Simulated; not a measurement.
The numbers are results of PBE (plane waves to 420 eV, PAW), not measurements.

Host crystal: corundum, with a band gap (PBE, scalar-relativistic without spin-orbit coupling).

Electrostatic potential energy of an electron, averaged over planes parallel to the surface, in eV from the highest filled level, for Nb on a Al site (surface) in a 2x2 cell of the 1x1 (0001) surface of corundum (cut with top plane Al):

(z (Å), V (eV)): (6.02, 2.54); (6.30, 2.54); (6.59, 2.54); (6.88, 2.54); (7.16, 2.54); (7.45, 2.53); (7.73, 2.53); (8.02, 2.52); (8.31, 2.50); (8.59, 2.45); (8.88, 2.33); (9.17, 2.01); (9.45, 1.18); (9.74, -0.75); (10.03, -5.85); (10.31, -10.78); (10.60, -12.96); (10.89, -11.52); (11.17, -7.79); (11.46, -6.54); (11.74, -5.93); (12.03, -6.23); (12.32, -8.80); (12.60, -10.34); (12.89, -9.42); (13.18, -6.47); (13.46, -5.07); (13.75, -5.24); (14.04, -5.12); (14.32, -6.63); (14.61, -9.59); (14.90, -10.50); (15.18, -8.92); (15.47, -6.24); (15.76, -5.82); (16.04, -6.25); (16.33, -7.18); (16.61, -10.74); (16.90, -12.80); (17.19, -11.72); (17.47, -7.73); (17.76, -3.07); (18.05, -0.97); (18.33, 0.63); (18.62, 1.74); (18.91, 2.37); (19.19, 2.73); (19.48, 2.95); (19.77, 3.09); (20.05, 3.17); (20.34, 3.22); (20.62, 3.25); (20.91, 3.26); (21.20, 3.27); (21.48, 3.28); (21.77, 3.28); (22.06, 3.28)

Set-up: 80 atoms, 6.7 Å thick at the start (thin: gaps and levels are the slab's own); mesh 3x3x1; 0.01 eV smearing; dipole correction on; 16 atoms held, the rest relaxed; held to the start's symmetry, so lower structures may exist; spin-polarised, no spin-orbit, no U. The starting moment vanished.

Q: The surface cell has an area of 80.10 Å². What dipole along the normal does the step between the two vacuum levels imply?

A: the top vacuum level lies 0.75 eV above the bottom one; p = −ε₀ A ΔV (ε₀ = 0.005526 e/(V·Å)) gives -0.33 e·Å a cell.
